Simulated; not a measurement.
Data:

```yaml
crystal:
  lattice:
    - [-0.03640, 2.77433, 2.77433]
    - [2.77433, -0.03640, 2.77433]
    - [2.77433, 2.77433, -0.03640]
  atoms:
    - { symbol: Be, position: [0.00090, 0.00090, 0.00090] }
    - { symbol: Te, position: [0.74910, 0.74910, 0.74910] }
```

Calculation: PBEsol with spin-orbit coupling, rigid bands (plane waves, PAW). Condition of this run: uniaxial stress along [111] of 2 GPa (compression positive) (the target of the relaxation). Cell: cell and atoms relaxed with PBEsol, then loaded as said.

### Question
What conductivity effective mass do dilute electrons have at 300 K, with the conductivity averaged over directions?

### Answer
0.36 mₑ.

### Question
Predict the conductivity mass of dilute holes (n e² τ/σ, with σ averaged over directions) at 300 K. Is it the same along [111] and across it?

### Answer
0.33 mₑ from the averaged conductivity. It isn't the same: under this stress, holes are lighter along [111] than across it.

### Question
And the band gap?

### Answer
1.44 eV at this level; semilocal functionals usually fall short of the measured gap.

Rigid bands, one relaxation time for all states, no polarons.
